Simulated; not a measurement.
```xyz
28
Lattice="3.3711 0.0000 0.0000 0.0000 3.3711 0.0000 0.0000 0.0000 33.9500" Properties=species:S:1:pos:R:3 pbc="T T T"
Ca     0.0000     0.0000    -0.0331
O      1.6856     1.6856     0.0197
Ca     1.6856     1.6856     2.4280
O      0.0000     0.0000     2.4236
Ca     0.0000     0.0000     4.8605
O      1.6856     1.6856     4.8609
Ca     1.6856     1.6856     7.2937
O      0.0000     0.0000     7.2940
Ca     0.0000     0.0000     9.7276
O      1.6856     1.6856     9.7275
Ca     1.6856     1.6856    12.1607
O      0.0000     0.0000    12.1608
Ca     0.0000     0.0000    14.5941
O      1.6856     1.6856    14.5940
Ca     1.6856     1.6856    17.0272
O      0.0000     0.0000    17.0273
Ca     0.0000     0.0000    19.4611
O      1.6856     1.6856    19.4608
Ca     1.6856     1.6856    21.8943
O      0.0000     0.0000    21.8940
Ca     0.0000     0.0000    24.3268
O      1.6856     1.6856    24.3312
Ca     1.6856     1.6856    26.7880
O      0.0000     0.0000    26.7351
Cd     0.0000     0.0000    29.1687
O      1.6856     1.6856    29.1699
Cd     1.6856     1.6856    31.5361
O      0.0000     0.0000    31.5349
```

Calculation: PBE (plane waves to 420 eV, PAW). Spin–orbit coupling is left out; PBE gaps are too small against experiment. Its k-point mesh 9×9×1, Fermi–Dirac width 0.01 eV.

Question: This cell holds two materials in layers. Name them, and give its gap.

Answer: A (001) superlattice of 12 layers of CaO and 2 of CdO (both in the rock salt type), in-plane lattice that of CdO; the cell holds Ca12O14Cd2.
```
Property                                                                                Value
----------------------------------------------------------------------  ---------------------
strain of bulk CaO held on this lattice, in plane and along the normal  -1.32 %, then +0.77 %
PBE gap of the superlattice over the mesh and listed points off it                    1.43 eV
```
